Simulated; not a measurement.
# Worked sum: energy of the reaction between neutral defects in SiC (4H, P6₃mc)

Consider the energy of the reaction between neutral defects in SiC (4H, P6₃mc). Reaction: cell B + Si (diamond) → cell A + C (graphite). Negative: the products are lower in energy.

A: a supercell of 72 sites of SiC (4H, P6₃mc) with one empty Si site amid 4 C; one empty C site amid 4 Si; Si off the lattice sites (3 C at 1.90 Å and 1 W at 2.21 Å and 3 Si at 2.30 Å); W off the lattice sites (4 Si at 2.21–2.39 Å and 3 C at 2.44 Å); the closest two of these centres are 0.8 Å apart, the farthest 3.1 Å; spin state with PBE: run without spin, so a lower magnetic state isn't ruled out, which would lower the reaction energy. Taken together, these centres are one W in place of one C, with the W and a neighbouring Si pushed off their sites.

B: a supercell of 72 sites of SiC (4H, P6₃mc) with W on a Si site (4 C at 2.01 Å); spin state with PBE: net moment 2.0 μB a cell.

Method: PAW, neutral cells at 0 K with nuclei at rest, on structures from PBE+D3(BJ). The program runs with its default PAW set. Other levels take these structures. The lattices are those relaxed with PBE+D3(BJ), so at other levels the solids can be strained. Larger cells are relaxed from a start prepared with the learned potential CHGNet, on a coarser mesh till forces fall under 0.03 eV/Å, which some starts already meet. A dispersion term (D3(BJ), or D4 for r2SCAN) was computed beside these levels and is taken off wherever the name lacks it. Space groups of crystals are read within 0.01 Å. Spin-orbit coupling is left out. Spin states are those reached from the starting moments, not proven ground states.

Total energies of the cells in eV, at zero smearing width. They compare only within one column; the weights balance every element.

```csv
cell,atoms,weight,PBE
A: SiC:Si_i + V_C + V_Si + W_i,72,+1,-42060.86496
B: SiC:W_Si,72,−1,-41681.81591
C (graphite),4,+1/4,-1003.71719
Si (diamond),2,−1/2,-1271.61126
```

PBE: (-42060.86496) − (-41681.81591) + 1/4 × (-1003.71719) − 1/2 × (-1271.61126) = 5.827 eV.

What follows from the PBE value: Per mole of the reaction as written, 5.827 eV × 96.485 = 562.2 kJ.
